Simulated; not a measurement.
Defect migration in zinc-blende GaP: interstitial Li, charge state +1. The step: a direct jump of one Li atom; the atom moves 2.39 Å along (0.25, 0.25, -0.25) of the unit cell; the moving atom starts with neighbours 3 Ga at 2.80, 3 Ga at 2.82; 3 P at 2.41, P at 2.45 Å and ends with 3 Ga at 2.52, Ga at 2.53; 6 P at 2.74 Å. A PBE band (plane-wave PAW, one k-point at (0.250, 0.250, 0.250), 64 host sites, 44 SCF runs with any check of the saddle's order, static, no finite-size correction) gives a forward barrier of 0.60 eV. The check of the saddle point's order was inconclusive, and it lies on a symmetry element of the cell, where a band can be held. The charge state is imposed; whether it is stable for some Fermi level was not computed. Sites that were not tried may lie lower.

Single points at the band's start and saddle point can refine it. Rough cost of one point, in units of the band's mean SCF on the same machine:

| Level | Cost of one point |
|---|---|
| PBE, a 2×2×2 k-point mesh shifted by half a step | about 3 |
| r2SCAN at 500 eV, one k-point at (0.250, 0.250, 0.250) | under 2 |

Problem. Which of these move the barrier by more than 0.1 eV, and how far does each move it?

Solution. Not one does. PBE, a 2×2×2 k-point mesh shifted by half a step: -0.02 eV; r2SCAN at 500 eV, one k-point at (0.250, 0.250, 0.250): +0.03 eV. Each functional is compared with PBE at the same k-points.

The program is an electronic-structure code.
